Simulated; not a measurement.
# Ge2Sb2Te5 with two functionals, pressure 1.5 GPa

Start from Ge2Sb2Te5 in the Petrov stacking (layers Te-Ge-Te-Sb-Te-Sb-Te-Ge-Te, with Ge next to the outer Te layers; space group P-3m1, No. 164; a = 4.2342 Å, c = 17.4364 Å). Other layer orders share this space group.

(Cell as relaxed with PBE-D3(BJ).)

Levels (PAW, earlier PAW set): PBE-D3(BJ) (420 eV, no SOC); r2SCAN+rVV10 (500 eV, no spin-orbit coupling).

Each level relaxes its own structure.

```json
[
 {"base": "volume per atom", "PBE-D3(BJ)": "30.08 Å³", "r2SCAN+rVV10": "30.23 Å³"},
 {"base": "lattice parameter a", "PBE-D3(BJ)": "4.234 Å", "r2SCAN+rVV10": "4.214 Å"},
 {"base": "band gap", "PBE-D3(BJ)": "zero", "r2SCAN+rVV10": "zero"}
]
```

The change: cell and atoms relaxed at a pressure of 1.5 GPa.

```csv
quantity,PBE-D3(BJ),r2SCAN+rVV10
shortest interatomic distance,2.798 Å,[?]
c/a ratio,4.040,[?]
```

Q: Predict the r2SCAN+rVV10 column.

A: 
- shortest interatomic distance, r2SCAN+rVV10: 2.792 Å
- c/a ratio, r2SCAN+rVV10: 4.122

PBE-D3(BJ)'s shortest interatomic distance lies 0.006 Å above r2SCAN+rVV10's (0.2 %); PBE-D3(BJ)'s c/a ratio lies 0.082 below r2SCAN+rVV10's. Neither level is exact; r2SCAN+rVV10 is the comparison here, not a measurement.

With Sb and Te present, leaving out spin-orbit coupling can change the band edges. Load acts through the strain it causes; cell and atoms are relaxed under it. Stability against distortions was not tested. All final runs are without spin polarisation. The D3 term's C6 switches between coordination references near this geometry, which can add small steps to energies. A zero or small gap of Ge2Sb2Te5 can be the functional's error rather than a property of the material.
